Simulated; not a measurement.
Response to strain in SrTiO3

Start from SrTiO3 in the cubic perovskite structure (space group Pm-3m, No. 221).

```
SrTiO3
1.0
    3.89114     0.00000     0.00000
    0.00000     3.89114     0.00000
    0.00000     0.00000     3.89114
Sr Ti O
1 1 3
Direct
  0.00000   0.00000   0.00000
  0.50000   0.50000   0.50000
  0.50000   0.00000   0.50000
  0.00000   0.50000   0.50000
  0.50000   0.50000   0.00000
```

Cartesian axes are those of the cell as printed.

Strains are applied to the cell and any free atomic positions relax; under biaxial strain the out-of-plane vector relaxes too.

All numbers come from an electronic-structure code, PBEsol, PAW, cutoff 420 eV, spin-orbit coupling left out.

Notes on the quantities. pressure: mean of the normal stresses, compression positive.

```tsv
case	band gap	electron mass	pressure
base	1.85 eV	–	-0.01 GPa
biaxial strain +0.50 %, plane normal [111], relaxed out of plane	…	0.65 mₑ out of plane, 0.50 mₑ in plane (at Γ)	…
biaxial strain +1.00 %, plane normal [111], relaxed out of plane	1.77 eV	0.65 mₑ out of plane, 0.50 mₑ in plane (at Γ)	-2.44 GPa
biaxial strain +1.50 %, plane normal [111], relaxed out of plane	1.73 eV	0.65 mₑ out of plane, 0.50 mₑ in plane (at Γ)	-3.60 GPa
biaxial strain +2.00 %, plane normal [111], relaxed out of plane	1.69 eV	0.66 mₑ out of plane, 0.50 mₑ in plane (at Γ)	-4.73 GPa
biaxial strain +2.50 %, plane normal [111], relaxed out of plane	1.65 eV	0.66 mₑ out of plane, 0.50 mₑ in plane (at Γ)	-5.82 GPa
```

Q: What belongs in the blanks?

A: 
- biaxial strain +0.50 %, plane normal [111], relaxed out of plane, band gap: 1.81 eV
- biaxial strain +0.50 %, plane normal [111], relaxed out of plane, pressure: -1.24 GPa

Masses are band curvatures over ±0.01 Å⁻¹ around the edge. No phonon test of stability was made. The final runs are not spin-polarised. Many cubic perovskites are stable only at high temperature; tilts and polar distortions were not tested.
